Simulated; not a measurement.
A 65-atom cell of H interstitial in zinc-blende ZnS, charge 0, off equilibrium (a step of a relaxation). Computed with PBE, PAW (plane waves to 420 eV). 2×2×2 shifted k-points, spin-polarised from a moment of 1 μB. The relaxation began from the geometry relaxed at the charge before, with small random moves. Other starts of this defect can end lower.

```
65
Lattice="10.887 0.000 0.000 0.000 0.000 -10.887 0.000 10.887 0.000" Properties=species:S:1:pos:R:3 pbc="T T T"
Zn    -0.062     0.076     0.098
Zn    -0.016     2.752    -2.727
Zn     2.731     2.797    -0.007
Zn     2.988     0.282    -2.994
S      1.342     4.116    -1.350
S      1.319     1.476    -4.144
S      4.139     1.457    -1.324
S      4.075     4.122    -4.078
Zn    -0.025     5.460     0.011
Zn    -0.119     8.106    -2.742
Zn     2.737     8.103     0.104
Zn     2.710     5.482    -2.721
S      1.074     9.291    -1.083
S      1.346     6.845    -4.077
S      4.070     6.843    -1.353
S      4.148     9.527    -4.157
Zn    -0.015     0.032    -5.466
Zn    -0.022     2.759    -8.157
Zn     2.696     2.802    -5.473
Zn     2.717     0.040    -8.154
S      1.335     4.136    -6.815
S      1.351     1.400    -9.530
S      4.072     1.402    -6.802
S      4.071     4.122    -9.511
Zn    -0.019     5.469    -5.431
Zn    -0.025     8.191    -8.144
Zn     2.710     8.197    -5.455
Zn     2.718     5.472    -8.146
S      1.350     9.561    -6.804
S      1.327     6.794    -9.473
S      4.071     6.835    -6.799
S      4.072     9.561    -9.524
Zn     5.446     0.038     0.000
Zn     5.479     2.800    -2.716
Zn     8.149     2.751     0.002
Zn     8.159     0.042    -2.716
S      6.807     4.135    -1.335
S      6.800     1.398    -4.080
S      9.511     1.391    -1.343
S      9.508     4.120    -4.075
Zn     5.423     5.472     0.009
Zn     5.451     8.204    -2.717
Zn     8.137     8.200     0.020
Zn     8.137     5.460    -2.726
S      6.800     9.559    -1.352
S      6.795     6.835    -4.078
S      9.465     6.790    -1.333
S      9.518     9.562    -4.075
Zn     5.480     0.024    -5.489
Zn     5.434     2.757    -8.155
Zn     8.153     2.760    -5.443
Zn     8.144     0.045    -8.158
S      6.789     4.116    -6.795
S      6.792     1.399    -9.516
S      9.508     1.398    -6.801
S      9.504     4.110    -9.511
Zn     5.434     5.481    -5.437
Zn     5.429     8.194    -8.159
Zn     8.150     8.199    -5.439
Zn     8.149     5.476    -8.153
S      6.816     9.546    -6.820
S      6.784     6.832    -9.513
S      9.509     6.833    -6.786
S      9.475     9.544    -9.481
H      1.935    -0.734    -1.931
```

Problem. Which atoms (counted from 1) feel the largest forces, and how much energy is released by the end of this relaxation?

Solution. 
```csv
atom,Fx,Fy,Fz,size (eV/Å)
H65,0.52,0.49,-0.54,0.90
S13,-0.40,-0.50,0.43,0.77
Zn4,-0.35,-0.19,0.33,0.52
```
Relaxation lowers the energy by 0.12 eV.
